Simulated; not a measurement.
## Li: energy against volume

Li (bcc, Im-3m, 20.252 Å³/atom at rest, cube axes along x, y and z) under an equal strain ε along all three axes. PBEsol in a plane-wave DFT program (PAW, default set), 420 eV, 27×27×27 Γ-centred mesh, Fermi-Dirac smearing 0.10 eV; ions are relaxed within the symmetry of each cell.

Here V stands for volume and E for E less E0.

```
volume (Å³/atom)  E less E0 (meV/atom)  pressure (GPa)
----------------  --------------------  --------------
18.484                               ?               ?
19.061                            3.19            0.92
19.355                            1.76            0.67
19.651                            0.76            0.44
19.950                            0.18            0.22
20.252                            0.00            0.01
20.558                            0.21           -0.19
20.866                            0.80           -0.38
21.178                            1.75           -0.56
21.492                            3.04           -0.73
```

Task: Using the third-order Birch-Murnaghan form, a cubic in V^(-2/3), estimate the missing E at V = 18.484 from the other rows, showing the fit.

Result: With u = V^(-2/3) - 0.135, the rows have u = 0.005142, 0.003720, 0.002323, 0.000948, -0.000407, -0.001746, -0.003061, -0.004360, -0.005635. Least squares gives E = 0.014 + 73.9·u + 107081·u² - 245751·u³. Residuals (row less fit): -0.002, 0.002, 0.000, 0.000, -0.002, -0.003, 0.002, 0.002, -0.002; standard error 0.002 (degrees of freedom: 5). Its minimum lies at u = -0.000345, so V0 = (0.134655)^(-3/2) = 20.24. There d²E/du² = 214700 and d³E/du³ = -1475000, so B0 = (4/9) × 20.24^(-7/3) × 214700 × 0.160218 = 13.7 GPa (the last factor turns the table's units into GPa). At the withheld row, u = 0.008044, so E = 0.014 + 73.9 × 0.008044 + 107081 × 0.008044² - 245751 × 0.008044³ = 7.409 meV/atom. The calculation gives 7.41 meV/atom, which the fit meets to the printed digits. The row lies outside the fitted rows, so this is an extrapolation. The fitted rows scatter only by rounding.

In a metal these values are sensitive to mesh and smearing; energies are taken to zero smearing, stresses follow the free energy. Other structures, which can take over under pressure, weren't tried. Rows are the converged runs of the series near zero and its far end; series whose fitted rows scatter by over a few per cent of the range, as at a crossing or softening among them, aren't shown in this form.
